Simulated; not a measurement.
The reference is Na₂S in the anti-fluorite structure (space group Fm-3m, No. 225; a = 6.568 Å). Axes: x, y, z lie along the cube axes.

Method: PBE, PAW, 420 eV (without spin-orbit coupling).

Now apply this change: the cell is scaled by 1.0050 in all directions; the atoms relax in the strained cell.

Problem. Predict the stress tensor and what it implies for the stiffness.

Solution. Stress of the strained cell less that of the base (GPa, compression positive):
```
  -0.41    0.00    0.00
   0.00   -0.41    0.00
   0.00    0.00   -0.41
```

Then B = −ΔP/(ΔV/V₀) with ΔV/V₀ = 0.0151 gives secant stiffness values (nonlinear terms included at this strain): B ≈ 27 GPa.

Stability against distortions was not tested.
